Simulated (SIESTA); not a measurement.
SIESTA run on MnAs (P6_3/mmc, 4 atoms in the cell): self-consistent single point.

Method of the run: LDA PW92, numerical atomic orbitals DZP, PseudoDojo LDA standard norm-conserving potentials (rewritten from UPF to PSML) (SIESTA 5.4.2).

```xyz
4
Lattice="3.7074 0.0000 0.0000 -1.8537 3.2107 0.0000 0.0000 0.0000 5.6551" Properties=species:S:1:pos:R:3 pbc="T T T"
Mn     0.0000     0.0000     0.0000
Mn     0.0000     0.0000     2.8275
As     1.8537     1.0702     4.2413
As     0.0000     2.1405     1.4138
```
Moments meant for the start (each program seeds them in its own way; μB, in the order of the atoms Mn Mn As As): 4.0 4.0 0.0 0.0.

Reference input (self-consistent single point, DFT, GGA PBE, numerical atomic orbitals DZP, PseudoDojo PBE standard norm-conserving potentials (rewritten from UPF to PSML)): XC.functional = GGA; XC.authors = PBE; potentials = PseudoDojo PBE standard; PAO.BasisSize = DZP; PAO.EnergyShift = 0.01 Ry; MeshCutoff = 350 Ry; kgrid.MonkhorstPack = 7 7 4; OccupationFunction = FD; ElectronicTemperature = 0.1 eV; Spin = polarized; DM.InitSpin = [1 +4.00, 2 +4.00, 3 +0.00, 4 +0.00]; MaxSCFIterations = 150. This run's input differs from it in these lines:

```diff
@@ -1,2 +1,2 @@
-# files in the folder: Mn.psml As.psml (PseudoDojo PBE standard)
+# files in the folder: Mn.psml As.psml (PseudoDojo LDA standard)
 SystemName  MnAs
@@ -24,4 +24,4 @@
 
-XC.functional                GGA
-XC.authors                   PBE
+XC.functional                LDA
+XC.authors                   PW92
 PAO.BasisSize                DZP
```

The program printed (abridged):

```
        iscf     Eharris(eV)        E_KS(eV)     FreeEng(eV)     dDmax    Ef(eV) dHmax(eV)
   scf:    1   -11636.188913   -11669.101315   -11669.184367  0.888164 -1.926596 18.744278
     spin moment: {S} , |S| = {        0.0        0.0    6.51729 }     6.51729
   scf:    2   -11689.206113   -11680.757671   -11680.830950  0.114489 -2.775307  9.673297
     spin moment: {S} , |S| = {        0.0        0.0    6.56622 }     6.56622
   scf:    3   -11684.681062   -11684.549239   -11684.624907  0.098545 -3.633604  2.177146
     spin moment: {S} , |S| = {        0.0        0.0    6.33957 }     6.33957
   [... lines left out ...]
     spin moment: {S} , |S| = {        0.0        0.0    6.08138 }     6.08138
   scf:   13   -11684.690141   -11684.690148   -11684.783818  0.000036 -3.771430  0.001590
     spin moment: {S} , |S| = {        0.0        0.0    6.08120 }     6.08120
   scf:   14   -11684.690152   -11684.690150   -11684.783819  0.000019 -3.771451  0.001125
     spin moment: {S} , |S| = {        0.0        0.0    6.08122 }     6.08122
   scf:   15   -11684.690153   -11684.690151   -11684.783819  0.000020 -3.771449  0.000837
     spin moment: {S} , |S| = {        0.0        0.0    6.08120 }     6.08120
SCF Convergence by DM+H criterion
max |DM_out - DM_in|         :     0.0000202022
max |H_out - H_in|      (eV) :     0.0008367820
SCF cycle converged after 15 iterations

Using DM_out to compute the final energy and forces

siesta: E_KS(eV) =           -11684.6902

siesta: E_KS - E_eggbox =    -11684.6902

siesta: Atomic forces (eV/Ang):
     1    0.000000   -0.000000   -0.000000
     2    0.000000   -0.000000    0.000000
     3   -0.000011    0.000006   -0.000019
     4    0.000011   -0.000006    0.000018
   Tot    0.000000   -0.000000   -0.000000
   Max    0.000019
   Res    0.000009    sqrt( Sum f_i^2 / 3N )
   Max    0.000019    constrained

Stress tensor Voigt[x,y,z,yz,xz,xy] (kbar):      118.87      118.87      125.87        0.00        0.00        0.00
(Free)E + p*V (eV/cell)   -11689.8759
   [... lines left out ...]
siesta: FreeEng =    -11684.783819
siesta: Cell volume =         67.313626 Ang**3
siesta:        -121.19999805       -121.19936914  kBar
   [... lines left out ...]

              0.057   0.059

mulliken: Qtot =       26.959

Mulliken Atomic Populations:
Atom #   charge [q] valence [e]      Sz [e]  Species
     1     0.580898   14.419102    3.276357  Mn
     2     0.580907   14.419093    3.276360  Mn
     3    -0.580902   15.580902   -0.235756  As
     4    -0.580902   15.580902   -0.235756  As
 Total    -0.000000                6.081205
```

The run converged in 15 iterations. Against the reference run the pressure goes from -1.04 to -12.12 GPa and the size of the net moment goes from 1.61 to 1.52 μB/atom.

The starting cell comes from a database of computed structures (which also holds hypothetical and non-ambient phases and stackings), without a prior relaxation at this level. Its lattice was rescaled by a random factor within 2.5 % of one. The magnetic order is the one reached from the typed start; others were not searched systematically. Values carry the incompleteness of an atom-centred basis. With a pressure of about -12 GPa the cell is away from its equilibrium volume at this level.

Cost on one core of a shared machine: roughly 50 s.
